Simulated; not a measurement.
A computed series for Co4N: response to strain

Take Co₄N (space group Pm-3m, No. 221; ferromagnetic; a cell from a computed database, its experimental status unchecked) as the base.

```
Co4N
1.0
    3.67043     0.00000     0.00000
    0.00000     3.67043     0.00000
    0.00000     0.00000     3.67043
Co N
4 1
Direct
  0.50000   0.00000   0.00000
  0.00000   0.50000   0.00000
  0.00000   0.00000   0.50000
  0.50000   0.50000   0.50000
  0.00000   0.00000   0.00000
```

Cartesian axes are those of the cell as printed.

Strains are applied to the cell and any free atomic positions relax; under biaxial strain the out-of-plane vector relaxes too.

Level of theory: PBEsol (PAW, spin-orbit coupling left out).

Notes on the quantities. pressure: mean of the normal stresses, compression positive.

```json
[
 {"change": "base", "pressure": "0.0 GPa", "space group": "Pm-3m (No. 221)", "shortest interatomic distance": "1.835 Å"},
 {"change": "biaxial strain +1.63 %, plane normal [001], relaxed out of plane", "pressure": "?", "space group": "P4/mmm (No. 123)", "shortest interatomic distance": "?"},
 {"change": "uniaxial strain ε_zz = +4.43 %", "pressure": "?", "space group": "P4/mmm (No. 123)", "shortest interatomic distance": "1.835 Å"},
 {"change": "tensor shear ε_yz = +1.70 %", "pressure": "?", "space group": "Cmmm (No. 65)", "shortest interatomic distance": "1.835 Å"}
]
```

### Question
Some entries are withheld; estimate them.

### Answer

- biaxial strain +1.63 %, plane normal [001], relaxed out of plane, pressure: -5.1 GPa
- biaxial strain +1.63 %, plane normal [001], relaxed out of plane, shortest interatomic distance: 1.817 Å
- uniaxial strain ε_zz = +4.43 %, pressure: -9.4 GPa
- tensor shear ε_yz = +1.70 %, pressure: 0.2 GPa

The magnetic state is the one reached from the starting moments; the real material's order can differ, and small cells can't hold many antiferromagnetic ones. Without a gap, meshes like the base's 13×13×13 leave anisotropic stresses uncertain by several tenths of a GPa, and small strain energies with them. No phonon test of stability was made.
